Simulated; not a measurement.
BaS₃ (P-42₁m, No. 113) was calculated with r²SCAN0 (PAW).

Settings: plane-wave cutoff 520 eV, 4×4×6 k mesh (along the axes of the cell as run), Fermi–Dirac smearing 0.01 eV, scalar-relativistic PAW data made under PBE.

Cell (measured lattice):

```
BaS3
1.0
    6.87100     0.00000     0.00000
    0.00000     6.87100     0.00000
    0.00000     0.00000     4.16810
Ba S
2 6
Direct
  0.00000   0.00000   0.00000
  0.50000   0.50000   0.00000
  0.00000   0.50000   0.20600
  0.50000   0.00000   0.79400
  0.17970   0.32030   0.47600
  0.67970   0.17970   0.52400
  0.32030   0.82030   0.52400
  0.82030   0.67970   0.47600
```

Q: What does this level give for the band gap?

A: 
- band gap: 3.39 eV

Note: cell and atoms aren't relaxed at this level (largest force component 0.33 eV/Å).

Spin–orbit coupling is not included.

The computed numbers hold no vibrational or temperature effects.

Computing time: around 20 core-minutes (rough).

The program is an electronic-structure code.
